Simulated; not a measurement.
The starting structures come from a database of crystals and need not be the phases stable at ambient conditions.

 Where the default PAW files enter, the runs use the earlier of the program's two default sets.

## Evanescent states of TiZnO3 (R-3, not sure to be the ambient phase, 10 atoms a cell, 10.7 Å³ an atom, -8 GPa at this level) along the normal of (101)

All values below come from PBEsol (plane waves, PAW).

The gap is the functional's own, uncorrected, and κ follows it; spin-orbit coupling is left out.

Energies count from the valence-band top; κ is the least over a 8×6 mesh across the current.

| E (eV) | κ (1/Å) | where |
|---|---|---|
| 0.07 | 0.150 | off Γ |
| 0.23 | 0.241 | off Γ |
| 0.38 | 0.284 | off Γ |
| 0.53 | 0.310 | Γ |
| 0.68 | 0.329 | Γ |
| 0.82 | … | Γ |
| 0.97 | … | Γ |
| 1.12 | … | Γ |
| 1.27 | … | Γ |
| 1.43 | … | Γ |
| 1.57 | … | Γ |
| 1.73 | … | Γ |
| 1.88 | … | Γ |
| 2.02 | … | Γ |
| 2.17 | … | off Γ |
| 2.33 | 0.372 | off Γ |
| 2.48 | 0.352 | off Γ |
| 2.62 | 0.327 | off Γ |
| 2.77 | 0.290 | off Γ |
| 2.92 | 0.202 | off Γ |

Problem. Some entries are withheld; supply them.

Solution. 
- 0.82, κ (1/Å): 0.345
- 0.97, κ (1/Å): 0.358
- 1.12, κ (1/Å): 0.369
- 1.27, κ (1/Å): 0.377
- 1.43, κ (1/Å): 0.384
- 1.57, κ (1/Å): 0.390
- 1.73, κ (1/Å): 0.394
- 1.88, κ (1/Å): 0.397
- 2.02, κ (1/Å): 0.399
- 2.17, κ (1/Å): 0.387
